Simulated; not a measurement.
Carrier doping in SiGe

The parent structure is SiGe in the wurtzite structure (space group P6_3mc, No. 186; a = 3.904 Å, c = 6.455 Å; a model cell, its experimental status unchecked).

Carriers are added at fixed cell with a uniform background, and the atoms are relaxed within it, so the gap shifts include their displacements; the Fermi–Dirac width is that of 300 K.

Level of theory: r2SCAN/PAW, scalar-relativistic without spin-orbit coupling.

Notes on the quantities. Fermi level from band edge: Fermi level relative to the doped band's edge (positive inside the band; to 0.05 eV).

```tsv
variant	Fermi level from band edge	gap between the host's bands	gap character
undoped	–	0.66 eV	indirect, Γ → M
electrons 1.0×10^21 cm⁻³	+0.15 eV	0.65 eV	indirect, Γ → M
electrons 2.0×10^21 cm⁻³	+0.25 eV	0.64 eV	indirect, Γ → M
electrons 3.0×10^21 cm⁻³	+0.35 eV	0.62 eV	indirect, Γ → M
electrons 7.0×10^21 cm⁻³	+0.60 eV	0.57 eV	indirect, Γ → M
holes 1.0×10^21 cm⁻³	…	…	indirect, Γ → M
holes 2.0×10^21 cm⁻³	+0.70 eV	0.69 eV	indirect, Γ → M
holes 3.0×10^21 cm⁻³	+0.90 eV	0.71 eV	indirect, Γ → M
holes 7.0×10^21 cm⁻³	+1.35 eV	0.75 eV	indirect, Γ → k = (0, 0.412, 1/3) in the run's primitive reciprocal basis
```

Question: What belongs in the blanks?

Answer: 
- holes 1.0×10^21 cm⁻³, Fermi level from band edge: +0.55 eV
- holes 1.0×10^21 cm⁻³, gap between the host's bands: 0.67 eV

Carriers are added with a uniform compensating background; total energy and stress of such cells depend on the potential's zero and are not compared; many-body gap narrowing is missing at this level. Whether these cells are dynamically stable was not tested.
